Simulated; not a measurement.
Start of a relaxation of GaN-ML on PtSe2 (PtSe2 octahedral (1T); GaN-ML a predicted or substrate-bound sheet, here free; layers strained to one cell):

```yaml
crystal:
  lattice:
    - [6.42025, 0.00000, 0.00000]
    - [-3.21013, 5.56010, 0.00000]
    - [0.00000, 0.00000, 24.07000]
  atoms:
    - { symbol: Se, position: [0.33333, 0.00000, 0.37391] }
    - { symbol: Se, position: [0.66667, 0.66667, 0.37391] }
    - { symbol: Se, position: [0.00000, 0.33333, 0.37391] }
    - { symbol: Pt, position: [0.00000, 0.00000, 0.42833] }
    - { symbol: Pt, position: [0.33333, 0.66667, 0.42833] }
    - { symbol: Pt, position: [0.66667, 0.33333, 0.42833] }
    - { symbol: Se, position: [0.33333, 0.33333, 0.48276] }
    - { symbol: Se, position: [0.66667, 0.00000, 0.48276] }
    - { symbol: Se, position: [0.00000, 0.66667, 0.48276] }
    - { symbol: Ga, position: [0.00000, 0.00000, 0.62609] }
    - { symbol: Ga, position: [0.00000, 0.50000, 0.62609] }
    - { symbol: Ga, position: [0.50000, 0.00000, 0.62609] }
    - { symbol: Ga, position: [0.50000, 0.50000, 0.62609] }
    - { symbol: N, position: [0.83333, 0.16667, 0.62609] }
    - { symbol: N, position: [0.83333, 0.66667, 0.62609] }
    - { symbol: N, position: [0.33333, 0.16667, 0.62609] }
    - { symbol: N, position: [0.33333, 0.66667, 0.62609] }
```

Method: PBE+D3(BJ) (plane waves to 420 eV, PAW). No spin–orbit coupling. Its k-point mesh 6×6×1, Fermi–Dirac width 0.01 eV. A dipole correction is on.

Held fixed: the whole cell; free forces relaxed under 0.012 eV/Å.

Q: What does it relax into, and how much energy is released?

A: The energy falls by 0.050 eV, and the end has space group P3, which the start had and the run cannot lower; the largest move of an atom within the cell is 0.146 Å (Ga11).

```yaml
crystal:
  lattice:
    - [6.42025, 0.00000, 0.00000]
    - [-3.21013, 5.56010, 0.00000]
    - [0.00000, 0.00000, 24.07000]
  atoms:
    - { symbol: Se, position: [0.33220, 0.00345, 0.37778] }
    - { symbol: Se, position: [0.67125, 0.66780, 0.37778] }
    - { symbol: Se, position: [0.99655, 0.32875, 0.37778] }
    - { symbol: Pt, position: [0.00000, 0.00000, 0.43389] }
    - { symbol: Pt, position: [0.33333, 0.66667, 0.43127] }
    - { symbol: Pt, position: [0.66667, 0.33333, 0.43334] }
    - { symbol: Se, position: [0.33497, 0.33942, 0.48768] }
    - { symbol: Se, position: [0.66058, 0.99555, 0.48768] }
    - { symbol: Se, position: [0.00445, 0.66503, 0.48768] }
    - { symbol: Ga, position: [0.00000, 0.00000, 0.62153] }
    - { symbol: Ga, position: [0.00020, 0.50226, 0.62007] }
    - { symbol: Ga, position: [0.50207, 0.99980, 0.62007] }
    - { symbol: Ga, position: [0.49774, 0.49793, 0.62007] }
    - { symbol: N, position: [0.83581, 0.16908, 0.62222] }
    - { symbol: N, position: [0.83092, 0.66673, 0.62222] }
    - { symbol: N, position: [0.33327, 0.16419, 0.62222] }
    - { symbol: N, position: [0.33333, 0.66667, 0.62047] }
```
